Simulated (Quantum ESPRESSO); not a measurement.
**Quantum ESPRESSO run on Ba₆Mg₂₃ (Fm-3m, 29 atoms in the cell): self-consistent single point**

Method of the run: PBEsol, GBRV 1.5 ultrasoft (PBESOL) pseudopotentials (plane waves; Quantum ESPRESSO).

This input was run:

```fortran
&control
 calculation = 'scf'
 prefix = 'run'
 outdir = './tmp'
 pseudo_dir = './'
 tprnfor = .true.
 tstress = .true.
/
&system
 ibrav = 2
 celldm(1) = 28.7123097650
 nat = 29
 ntyp = 2
 ecutwfc = 40
 ecutrho = 200
 occupations = 'smearing'
 smearing = 'mp'
 degauss = 0.0036749
/
&electrons
 conv_thr = 1.0d-8
 mixing_beta = 0.7
/
ATOMIC_SPECIES
Ba   137.3270  ba_pbesol_v1.uspp.F.UPF
Mg    24.3050  mg_pbesol_v1.4.uspp.F.UPF
ATOMIC_POSITIONS crystal
Ba    0.2108200000    0.7891800000    0.2108200000
Ba    0.7891800000    0.2108200000    0.7891800000
Ba    0.2108200000    0.7891800000    0.7891800000
Ba    0.7891800000    0.2108200000    0.2108200000
Ba    0.2108200000    0.2108200000    0.7891800000
Ba    0.7891800000    0.7891800000    0.2108200000
Mg    0.6230400000    0.6230400000    0.6230400000
Mg    0.3769600000    0.3769600000    0.3769600000
Mg    0.8691200000    0.3769600000    0.3769600000
Mg    0.1308800000    0.6230400000    0.6230400000
Mg    0.6230400000    0.6230400000    0.1308800000
Mg    0.3769600000    0.3769600000    0.8691200000
Mg    0.3769600000    0.8691200000    0.3769600000
Mg    0.6230400000    0.1308800000    0.6230400000
Mg    0.1774800000    0.4675600000    0.1774800000
Mg    0.8225200000    0.5324400000    0.8225200000
Mg    0.8225200000    0.8225200000    0.8225200000
Mg    0.1774800000    0.1774800000    0.1774800000
Mg    0.4675600000    0.1774800000    0.1774800000
Mg    0.5324400000    0.8225200000    0.8225200000
Mg    0.8225200000    0.8225200000    0.5324400000
Mg    0.1774800000    0.1774800000    0.4675600000
Mg    0.0000000000    0.5000000000    0.5000000000
Mg    0.0000000000    0.5000000000    0.0000000000
Mg    0.5000000000    0.0000000000    0.0000000000
Mg    0.5000000000    0.0000000000    0.5000000000
Mg    0.0000000000    0.0000000000    0.5000000000
Mg    0.5000000000    0.5000000000    0.0000000000
Mg    0.5000000000    0.5000000000    0.5000000000
K_POINTS automatic
2 2 2  0 0 0
```

The program printed (abridged):

```
     G-vector sticks info
     --------------------
     sticks:   dense  smooth     PW     G-vecs:    dense   smooth      PW
     Sum        5671    4543   1213               282633   202441   27941

     bravais-lattice index     =            2
     lattice parameter (alat)  =      28.7123  a.u.
     unit-cell volume          =    5917.5836 (a.u.)^3
     number of atoms/cell      =           29
     number of atomic types    =            2
     number of electrons       =       290.00
     number of Kohn-Sham states=          174
     kinetic-energy cutoff     =      40.0000  Ry
     charge density cutoff     =     200.0000  Ry
     scf convergence threshold =      1.0E-08
     mixing beta               =       0.7000
     number of iterations used =            8  plain     mixing
     Exchange-correlation= SLA  PW   PSX  PSC
                           (   1   4  10   8   0   0   0)

     crystal axes: (cart. coord. in units of alat)
               a(1) = (  -0.500000   0.000000   0.500000 )
               a(2) = (   0.000000   0.500000   0.500000 )
               a(3) = (  -0.500000   0.500000   0.000000 )

     reciprocal axes: (cart. coord. in units 2 pi/alat)
               b(1) = ( -1.000000 -1.000000  1.000000 )
               b(2) = (  1.000000  1.000000  1.000000 )
               b(3) = ( -1.000000  1.000000 -1.000000 )

     ./ba_pbesol_v1.uspp.F.UPF
     Pseudo is Ultrasoft + core correction, Zval = 10.0
     Using radial grid of  907 points,  7 beta functions with:
     Q(r) pseudized with  6 coefficients,  rinner =    1.700   1.700   1.700
                                                       1.700   1.700   1.700
                                                       1.700

     ./mg_pbesol_v1.4.uspp.F.UPF
     Pseudo is Ultrasoft, Zval = 10.0
     Using radial grid of  821 points,  7 beta functions with:
     Q(r) pseudized with  8 coefficients,  rinner =    1.200   1.200   1.200
                                                       1.200   1.200

     atomic species   valence    mass     pseudopotential
     Ba               10.00   137.32700     Ba( 1.00)
     Mg               10.00    24.30500     Mg( 1.00)

     48 Sym. Ops., with inversion, found

   Cartesian axes

     site n.     atom                  positions (alat units)
         1        Ba     tau(   1) = (  -0.2108200   0.5000000   0.5000000  )
         2        Ba     tau(   2) = (  -0.7891800   0.5000000   0.5000000  )
         3        Ba     tau(   3) = (  -0.5000000   0.7891800   0.5000000  )
         4        Ba     tau(   4) = (  -0.5000000   0.2108200   0.5000000  )
         5        Ba     tau(   5) = (  -0.5000000   0.5000000   0.2108200  )
         6        Ba     tau(   6) = (  -0.5000000   0.5000000   0.7891800  )
   [... 18 lines left out ...]
        25        Mg     tau(  25) = (  -0.2500000   0.0000000   0.2500000  )
        26        Mg     tau(  26) = (  -0.5000000   0.2500000   0.2500000  )
        27        Mg     tau(  27) = (  -0.2500000   0.2500000   0.0000000  )
        28        Mg     tau(  28) = (  -0.2500000   0.2500000   0.5000000  )
        29        Mg     tau(  29) = (  -0.5000000   0.5000000   0.5000000  )

     number of k points=     3  Methfessel-Paxton smearing, width (Ry)=  0.0037
                       cart. coord. in units 2pi/alat
        k(    1) = (   0.0000000   0.0000000   0.0000000), wk =   0.2500000
        k(    2) = (   0.5000000  -0.5000000   0.5000000), wk =   1.0000000
        k(    3) = (   0.0000000  -1.0000000   0.0000000), wk =   0.7500000

     Dense  grid:   282633 G-vectors     FFT dimensions: (  96,  96,  96)

     Smooth grid:   202441 G-vectors     FFT dimensions: (  81,  81,  81)

     Initial potential from superposition of free atoms

     starting charge     283.0119, renormalised to     290.0000

     negative rho (up, down):  5.944E-01 0.000E+00

     Self-consistent Calculation

     iteration #  1     ecut=    40.00 Ry     beta= 0.70
     Davidson diagonalization with overlap
     ethr =  1.00E-02,  avg # of iterations =  5.3

     Threshold (ethr) on eigenvalues was too large:
     Diagonalizing with lowered threshold

     Davidson diagonalization with overlap
     ethr =  9.21E-04,  avg # of iterations =  2.0

     negative rho (up, down):  5.362E-01 0.000E+00

     total energy              =   -3298.24142217 Ry
     estimated scf accuracy    <       2.57081609 Ry

     iteration #  2     ecut=    40.00 Ry     beta= 0.70
     Davidson diagonalization with overlap
     ethr =  8.86E-04,  avg # of iterations =  2.3

     negative rho (up, down):  5.307E-01 0.000E+00

     total energy              =   -3298.35412708 Ry
     estimated scf accuracy    <       1.23714384 Ry

     iteration #  3     ecut=    40.00 Ry     beta= 0.70
     Davidson diagonalization with overlap
     ethr =  4.27E-04,  avg # of iterations =  4.7

     negative rho (up, down):  5.302E-01 0.000E+00

     total energy              =   -3298.54286410 Ry
     estimated scf accuracy    <       2.56997031 Ry

   [... 6 blocks of this kind left out ...]

     iteration # 10     ecut=    40.00 Ry     beta= 0.70
     Davidson diagonalization with overlap
     ethr =  2.40E-08,  avg # of iterations =  2.0

     negative rho (up, down):  5.296E-01 0.000E+00

     total energy              =   -3298.85295140 Ry
     estimated scf accuracy    <       0.00000153 Ry

     iteration # 11     ecut=    40.00 Ry     beta= 0.70
     Davidson diagonalization with overlap
     ethr =  5.28E-10,  avg # of iterations =  3.7

     negative rho (up, down):  5.295E-01 0.000E+00

     End of self-consistent calculation

          k = 0.0000 0.0000 0.0000 ( 25269 PWs)   bands (ev):

   -70.1285 -70.1284 -70.1284 -70.1284 -70.1284 -70.1284 -70.1284 -70.1283
   -70.0694 -69.9824 -69.9824 -69.9824 -69.9824 -69.9824 -69.9824 -69.8406
   -69.8406 -69.8392 -69.8392 -69.8392 -69.8392 -69.8392 -69.8392 -37.0936
   [... 19 lines left out ...]

          k = 0.5000-0.5000 0.5000 ( 25342 PWs)   bands (ev):

   -70.1285 -70.1284 -70.1284 -70.1284 -70.1284 -70.1284 -70.1284 -70.1283
   -70.0694 -69.9824 -69.9824 -69.9824 -69.9824 -69.9824 -69.9824 -69.8406
   -69.8406 -69.8392 -69.8392 -69.8392 -69.8392 -69.8392 -69.8392 -37.0936
   [... 19 lines left out ...]

          k = 0.0000-1.0000 0.0000 ( 25268 PWs)   bands (ev):

   -70.1285 -70.1284 -70.1284 -70.1284 -70.1284 -70.1284 -70.1284 -70.1283
   -70.0694 -69.9824 -69.9824 -69.9824 -69.9824 -69.9824 -69.9823 -69.8406
   -69.8406 -69.8392 -69.8392 -69.8392 -69.8392 -69.8392 -69.8392 -37.0937
   [... 19 lines left out ...]

     the Fermi energy is     5.6150 ev

!    total energy              =   -3298.85295154 Ry
     estimated scf accuracy    <          5.5E-09 Ry
     smearing contrib. (-TS)   =      -0.00128413 Ry
     internal energy E=F+TS    =   -3298.85166742 Ry

     The total energy is F=E-TS. E is the sum of the following terms:
     one-electron contribution =   -2750.17607427 Ry
     hartree contribution      =    1337.58795833 Ry
     xc contribution           =    -546.51738068 Ry
     ewald contribution        =   -1339.74617079 Ry

     convergence has been achieved in  11 iterations

     negative rho (up, down):  5.295E-01 0.000E+00

     Forces acting on atoms (cartesian axes, Ry/au):

     atom    1 type  1   force =    -0.00533610    0.00000000    0.00000000
     atom    2 type  1   force =     0.00533610    0.00000000    0.00000000
     atom    3 type  1   force =     0.00000000   -0.00533610    0.00000000
     atom    4 type  1   force =    -0.00000000    0.00533610   -0.00000000
     atom    5 type  1   force =    -0.00000000   -0.00000000    0.00533610
     atom    6 type  1   force =     0.00000000    0.00000000   -0.00533610
   [... 18 lines left out ...]
     atom   25 type  2   force =    -0.00000000    0.00000000   -0.00000000
     atom   26 type  2   force =     0.00000000    0.00000000   -0.00000000
     atom   27 type  2   force =    -0.00000000   -0.00000000   -0.00000000
     atom   28 type  2   force =     0.00000000    0.00000000    0.00000000
     atom   29 type  2   force =     0.00000000    0.00000000    0.00000000

     Total force =     0.017671     Total SCF correction =     0.000196

     negative rho (up, down):  5.295E-01 0.000E+00
          total   stress  (Ry/bohr**3)                   (kbar)     P=       -7.53
  -0.00005122  -0.00000000  -0.00000000           -7.53       -0.00       -0.00
  -0.00000000  -0.00005122   0.00000000           -0.00       -7.53        0.00
  -0.00000000   0.00000000  -0.00005122           -0.00        0.00       -7.53

   JOB DONE.
```

The run converged in 11 iterations.

The starting cell comes from a database of computed structures (which also holds hypothetical and non-ambient phases and stackings), without a prior relaxation at this level.

Cost on one core of a shared machine: roughly 10 min.
